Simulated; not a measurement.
Start from InP in the zinc blende structure (space group F-43m, No. 216; a = 5.960 Å). Axes: x, y, z lie along the cube axes.

Level of theory: PBE, PAW, 420 eV (no spin-orbit coupling).

Strains are applied to the cell and any free atomic positions relax; under biaxial strain the out-of-plane vector relaxes too.

One change was made to it. Results:

The energy increases by 0.4 meV/atom; the valley order (the lowest conduction-band minima on the path, energy above the VBM, named in the base's zone) goes from Γ 0.44 eV; L along ⟨111⟩ 1.38 eV; X along ⟨100⟩ 1.85 eV to Γ 0.46 eV; L along [1-11] 1.37 eV; L along [111] 1.44 eV; X along [100] 1.82 eV.

Q: What was done to the base?
(A) biaxial strain +2.50 %, plane normal [111], relaxed out of plane
(B) biaxial strain −1.25 %, plane normal [111], relaxed out of plane
(C) biaxial strain −0.42 %, plane normal [111], relaxed out of plane

A: C, biaxial strain −0.42 %, plane normal [111], relaxed out of plane. For comparison, the valley order in the other runs: biaxial strain +2.50 %, plane normal [111], relaxed out of plane gives Γ 0.16 eV; L along [111] 0.90 eV; L along [1-1-1] 1.29 eV; biaxial strain −1.25 %, plane normal [111], relaxed out of plane gives Γ 0.49 eV; L along [1-11] 1.33 eV; L along [111] 1.55 eV; X along [100] 1.76 eV.

The levels and masses belong to the bands next to the band gap. Stability against distortions was not tested.
